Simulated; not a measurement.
**CoSi, response to strain**

The reference is CoSi (space group P2_13, No. 198; non-magnetic).

```
CoSi
1.0
    4.43111     0.00000     0.00000
    0.00000     4.43111     0.00000
    0.00000     0.00000     4.43111
Co Si
4 4
Direct
  0.14502   0.14502   0.14502
  0.64502   0.35498   0.85498
  0.85498   0.64502   0.35498
  0.35498   0.85498   0.64502
  0.84316   0.84316   0.84316
  0.34316   0.65684   0.15684
  0.15684   0.34316   0.65684
  0.65684   0.15684   0.34316
```

Cartesian axes are those of the cell as printed.

Strains are applied to the cell and any free atomic positions relax; under biaxial strain the out-of-plane vector relaxes too.

Levels (PAW, earlier PAW set): PBE (420 eV, no spin-orbit coupling); r2SCAN (500 eV, spin-orbit coupling left out).

The base cell above is that of PBE; each level relaxes its own structures.

Notes on the quantities. energy relative to the base: free energy F.

| case | energy relative to the base, PBE | energy relative to the base, r2SCAN |
|---|---|---|
| biaxial strain −1.04 %, plane normal [111], relaxed out of plane | +3.1 meV/atom | +3.4 meV/atom |
| uniaxial strain ε_xx = −5.35 % | +43 meV/atom | +47 meV/atom |
| uniaxial strain ε_xx = +3.67 % | +15 meV/atom | +16 meV/atom |
| uniaxial strain ε_zz = +2.59 % | +7.6 meV/atom | +8.4 meV/atom |
| tensor shear ε_xz = −2.70 % | +12 meV/atom | +13 meV/atom |
| tensor shear ε_yz = −2.32 % | +8.8 meV/atom | +9.6 meV/atom |

The two levels differ by at most about 4.2 meV/atom. They put the cases in the same order.

Stability against distortions was not tested. Seeded moments were not kept for the base. All final runs are without spin polarisation.
